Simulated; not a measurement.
Consider the following.

End structure of NH2 on the 1x1 (111) surface of fcc Ir, one in a 2x2 cell, started at the site 'top Ir':

```
CELL_PARAMETERS angstrom
      5.47440     0.00000     0.00000
     -2.73720     4.74097     0.00000
      0.00000     0.00000    26.00000
ATOMIC_POSITIONS crystal
  Ir 0.16667 0.33333 0.37320
  Ir 0.16667 0.83333 0.37320
  Ir 0.66667 0.33333 0.37320
  Ir 0.66667 0.83333 0.37320
  Ir 0.33333 0.16667 0.45755
  Ir 0.33333 0.66667 0.45755
  Ir 0.83333 0.16667 0.45755
  Ir 0.83333 0.66667 0.45755
  Ir 0.00278 0.00556 0.54320
  Ir 0.00227 0.50136 0.54293
  Ir 0.50093 0.00186 0.54200
  Ir 0.49909 0.50136 0.54293
  Ir 0.16643 0.33287 0.63192
  Ir 0.16901 0.83727 0.62615
  Ir 0.66656 0.33313 0.62616
  Ir 0.66826 0.83727 0.62615
  N  0.19219 0.38438 0.70720
  H  0.38422 0.46014 0.72435
  H  0.07593 0.46014 0.72435
```

Model: 19-atom slab, 6.6 Å thick at the start under the adsorbate (thin: gaps and levels are the slab's own), 6x6x1 mesh, Fermi-Dirac 0.1 eV, dipole correction, 8 atoms held, the rest relaxed; start symmetry kept, larger cells not searched; spin-polarised, no spin-orbit, no U, no dispersion correction. The starting moment vanished. At the end it is bonded to Ir. In PBE it is, or lies within 0.03 eV of, the lowest of the starts that converged.

A negative adsorption energy means that the adsorbate is more stable on the surface than in its reference.

**Question.** Predict the change of the work function from PBE.

**Answer.** -1.31 eV

**Question.** Estimate the adsorption energy against NH3(g) − ½ H2(g) that PBE returns for this input.

**Answer.** 0.55 eV

**Question.** Estimate the change of the step from the bottom to the top vacuum level, against the clean slab that PBE returns for this input.

**Answer.** -1.33 eV

**Question.** What work function of the top face does PBE give?

**Answer.** 4.18 eV
